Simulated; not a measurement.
Relaxation of the outer planes of the (110) surface of bcc Ta in its 1x1 cell, outermost plane spacing 2.35 Å in the ideal cut.

These are PBE (plane waves to 420 eV, PAW) values and carry that method's errors.

Model: 7-atom slab, 14.1 Å thick at the start, 14x14x1 mesh, Fermi-Dirac 0.1 eV, dipole correction, all atoms relaxed; start symmetry kept, larger cells not searched; no spin, no spin-orbit, no U.

```tsv
plane	atoms	bulk spacing to the next (Å)	relaxed spacing (Å)	change (%)	rumpling (Å)
1	Ta	2.347	?	?	0.00
2	Ta	2.347	2.349	0.1	0.00
```

### Question
Some entries are withheld; supply them.

### Answer

- 1, relaxed spacing (Å): 2.246
- 1, change (%): -4.3
